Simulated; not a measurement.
For NiAs-type CoSb, LDA (PAW) gives:

```
Quantity                    Result
------------------  --------------
lattice constant a         3.789 Å
c axis length              5.081 Å
bulk modulus B0            163 GPa
cohesive energy       5.41 eV/atom
formation enthalpy  -0.247 eV/atom
```

**Question.** What does r²SCAN (PAW) give for the same quantities?

**Answer.** 
- lattice constant a: 3.848 Å (grows by 1.6 %)
- lattice parameter c: 5.154 Å (rises by 1.4 %)
- bulk modulus: 145 GPa (drops by 11 %)
- cohesive energy: 3.66 eV/atom (drops by 1.75 eV/atom)
- formation enthalpy: -0.034 eV/atom (moves by +0.213 eV/atom)

For comparison: formation enthalpy -0.217 ± 0.04 eV/atom (measured, 298 K, copied from a table, unchecked, no zero-point or thermal correction; as tabulated in Wang et al. (2021), doi:10.1038/s41598-021-94550-5).

Changes are worked out from the printed values.

Unless a cell is named, each level is at its own relaxed cell (LDA 15.79, r²SCAN 16.53 Å³/atom).

Levels without +SOC leave out spin–orbit coupling, which shifts energies and cells of such heavy elements.

The crystal itself was run without spin with LDA, r²SCAN; a magnetic state was not tried in these runs.

The program's density-functional and Hartree–Fock values are scalar-relativistic unless marked +SOC, with PAW data made under PBE.
